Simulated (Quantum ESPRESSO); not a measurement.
Input and output of a self-consistent single point for AlCr2C (P6_3/mmc, 8 atoms in the cell) (Quantum ESPRESSO).

Method of the run: LDA (PZ), GBRV 1.5 ultrasoft (LDA) pseudopotentials (plane waves; Quantum ESPRESSO 7.5).

```yaml
crystal:
  lattice:
    - [2.78272, 0.00000, 0.00000]
    - [-1.39136, 2.40991, 0.00000]
    - [0.00000, 0.00000, 12.41235]
  atoms:
    - { symbol: Al, position: [0.66667, 0.33333, 0.25000] }
    - { symbol: Al, position: [0.33333, 0.66667, 0.75000] }
    - { symbol: Cr, position: [0.33333, 0.66667, 0.41494] }
    - { symbol: Cr, position: [0.66667, 0.33333, 0.58506] }
    - { symbol: Cr, position: [0.66667, 0.33333, 0.91494] }
    - { symbol: Cr, position: [0.33333, 0.66667, 0.08506] }
    - { symbol: C, position: [0.00000, 0.00000, 0.50000] }
    - { symbol: C, position: [0.00000, 0.00000, 0.00000] }
```

Reference input (self-consistent single point, DFT, PBE, plane waves, SSSP 1.1.2 efficiency (PBE) pseudopotentials): ecutwfc = 50 Ry; ecutrho = 400 Ry; occupations = smearing; smearing = fermi-dirac; degauss = 0.0099958 Ry; K_POINTS = automatic 9 9 2 0 0 0; conv_thr = 1e-09 Ry; mixing_beta = 0.4. This run's input differs from it in these lines:

```diff
@@ -23,5 +23,5 @@
 ATOMIC_SPECIES
-Al    26.9815  Al.pbe-n-kjpaw_psl.1.0.0.UPF
-Cr    51.9961  cr_pbe_v1.5.uspp.F.UPF
-C     12.0110  C.pbe-n-kjpaw_psl.1.0.0.UPF
+Al    26.9815  al_lda_v1.uspp.F.UPF
+Cr    51.9961  cr_lda_v1.5.uspp.F.UPF
+C     12.0110  c_lda_v1.2.uspp.F.UPF
 CELL_PARAMETERS {angstrom}
```

The program printed (abridged):

```
     Self-consistent Calculation

     iteration #  1     ecut=    50.00 Ry     beta= 0.40

     negative rho (up, down):  4.130E-03 0.000E+00

     total energy              =    -733.59966100 Ry
     estimated scf accuracy    <      12.92465358 Ry

     iteration #  2     ecut=    50.00 Ry     beta= 0.40

     negative rho (up, down):  2.478E-03 0.000E+00

     total energy              =    -735.23515034 Ry
     estimated scf accuracy    <      20.34973430 Ry

     iteration #  3     ecut=    50.00 Ry     beta= 0.40

     negative rho (up, down):  2.409E-03 0.000E+00

     total energy              =    -738.36527557 Ry
     estimated scf accuracy    <       0.75719092 Ry

   [... 12 blocks of this kind left out ...]

     iteration # 16     ecut=    50.00 Ry     beta= 0.40

     negative rho (up, down):  2.279E-03 0.000E+00

     total energy              =    -738.45777846 Ry
     estimated scf accuracy    <          1.2E-09 Ry

     iteration # 17     ecut=    50.00 Ry     beta= 0.40

     negative rho (up, down):  2.279E-03 0.000E+00
     End of self-consistent calculation

     the Fermi energy is    15.6434 ev

!    total energy              =    -738.45777846 Ry
     estimated scf accuracy    <          5.9E-10 Ry
     smearing contrib. (-TS)   =      -0.02801758 Ry
     internal energy E=F+TS    =    -738.42976087 Ry

     convergence has been achieved in  17 iterations

     negative rho (up, down):  2.279E-03 0.000E+00

     Forces acting on atoms (cartesian axes, Ry/au):

     atom    1 type  1   force =    -0.00000000    0.00000000    0.00000000
     atom    2 type  1   force =     0.00000000   -0.00000000    0.00000000
     atom    3 type  2   force =    -0.00000000   -0.00000000   -0.00375330
     atom    4 type  2   force =    -0.00000000   -0.00000000    0.00375330
     atom    5 type  2   force =    -0.00000000   -0.00000000   -0.00375330
   [... lines left out ...]
     Total force =     0.007507     Total SCF correction =     0.000005
   [... lines left out ...]

     negative rho (up, down):  2.279E-03 0.000E+00
          total   stress  (Ry/bohr**3)                   (kbar)     P=       34.26
   0.00020625  -0.00000000   0.00000000           30.34       -0.00        0.00
  -0.00000000   0.00020625   0.00000000           -0.00       30.34        0.00
   0.00000000   0.00000000   0.00028617            0.00        0.00       42.10

   JOB DONE.
```

The run converged in 17 iterations. Against the reference run the pressure goes from 16.26 to 3.43 GPa and the largest force goes from 0.557 to 0.097 eV/Å.

The starting cell comes from a database of computed structures (which also holds hypothetical and non-ambient phases and stackings), without a prior relaxation at this level. Its lattice was rescaled by a random factor within 2.5 % of one. Spin polarisation is off. With a pressure of about 3 GPa the cell is away from its equilibrium volume at this level.

Cost on one core of a shared machine: roughly 70 s.
